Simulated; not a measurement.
The reference is HgS (space group P3_221, No. 154; a = 4.139 Å, c = 9.408 Å; made of chains).

The other end (x = 1) is HgO (space group P3_221, No. 154; a model cell, its experimental status unchecked; made of chains): 16.48 Å³/atom, gap 1.44 eV; this end may not be an ambient phase.

Calculations: Kohn–Sham DFT with the PBEsol functional, run with PAW and 420 eV plane waves, no spin-orbit coupling.

Modification: a fraction x = 0.667 of the S sites is given to O, ordered in a cell of 12 atoms (starting symmetry P1) and fully relaxed.

Starting cell:

```
CELL_PARAMETERS angstrom
     -3.85128     0.00000     0.00000
      0.00000    -6.67061     0.00000
      0.00000     0.00000     8.75457
ATOMIC_POSITIONS crystal
  Hg 0.28991 0.00000 0.66667
  Hg 0.78991 0.50000 0.66667
  Hg 0.35505 0.64495 0.33333
  Hg 0.85505 0.14495 0.33333
  Hg 0.85505 0.85505 0.00000
  Hg 0.35505 0.35505 0.00000
  O  0.50015 0.00000 0.16667
  S  0.00015 0.50000 0.16667
  O  0.24992 0.75008 0.83333
  O  0.74992 0.25008 0.83333
  S  0.74992 0.74992 0.50000
  O  0.24992 0.24992 0.50000
```

Question: How does this affect the mixing energy and mean first-shell distances?

Answer: The mixing energy comes out as +33 meV/atom (against an end that may be hypothetical); the mean first-shell distances comes out as S–Hg 2.337 Å (end compound 2.387 Å), O–Hg 2.031 Å (end compound 2.028 Å).

These are small ordered cells, not random alloys; other orderings at the same x differ. With Hg present, leaving out spin-orbit coupling can change the band edges. Whether these cells are dynamically stable was not tested. No dispersion term is included in the PBEsol runs.
